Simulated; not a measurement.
Abridged output:

```
Pseudopotential: Na, paw, valence charge 9
Pseudopotential: H, paw, valence charge 1
Pseudopotential: O, paw, valence charge 6
Crystal: 6 atoms, lattice volume = 62.454 Å³
Basis set: ecut = 420 eV, 1225 PW (Γ), exchange–correlation on 48×48×80 points (8 copies of the dense FFT grid, shifted against one another)
Bands: 22, of which v1, the nominal top of the filled ones, is band 16 counted from 1 (15 counted from 0)
Symmetry: 4 space group operations
k-points: 192 of 600
Functional: x = pbesol(κ = 0.804, μ = 0.12345679012345678), c = pbesol(β = 0.046)
SCF iter   1: F=—  HF=-4107.672994 eV  |F-HF|=—  |Δ(HF+E_count)|=         —  Δρ=9.96e-3  dr2=4.72e-2  ethr=1.77e-3  ⟨swp⟩=6.0  Hψ=19896  notcnv=0  defer=33
SCF iter   2: F=—  HF=-4107.662073 eV  |F-HF|=—  |Δ(HF+E_count)|=   1.09e-2  Δρ=5.50e-3  dr2=1.33e-2  ethr=1.47e-4  ⟨swp⟩=2.0  Hψ=8173  notcnv=0  defer=270
SCF 1 converged in 8 iterations: F = -4107.658449 eV  dr2 = 3.54e-11
SCF converged after 8 iterations
Free energy (F): -4107.658449 eV
Internal energy: -4107.658449 eV  (E = F + TS)
E sigma→0 (E₀):  -4107.658449 eV
Fermi energy:    3.586906 eV
--- Forces (eV/Å), atoms counted from 1 ---
  atom   1  Na    -0.00004907    -0.00000000    -0.00004574
  atom   2  Na     0.00004907     0.00000000     0.00004574
  atom   3  H      0.00001115    -0.00000000    -0.00148114
  atom   4  H     -0.00001115     0.00000000     0.00148114
  atom   5  O     -0.00022224    -0.00000000    -0.00143439
  atom   6  O      0.00022224     0.00000000     0.00143439
--- Stress (GPa, compression-positive) ---
       -0.000264       0.000000      -0.001743
        0.000000       0.000201       0.000000
       -0.001743       0.000000      -0.007849
  P = ⅓ Tr σ = -0.0026 GPa (-0.026 kbar)
```

What was computed, and what are the main results?

NaOH, 6 atoms in the cell, with PBEsol, PAW, 420 eV (without spin-orbit coupling). The last SCF converged to F = -4107.658449 eV, or -684.6097 eV per atom, at a pressure of 0.00 GPa. The total energy compares only with runs of the same code, potentials and settings.

No phonon test of stability was made. The cell is NaOH (space group P2_1/m, No. 11; layered, stacked along the Cartesian z axis). No dispersion term is included in the PBEsol runs.
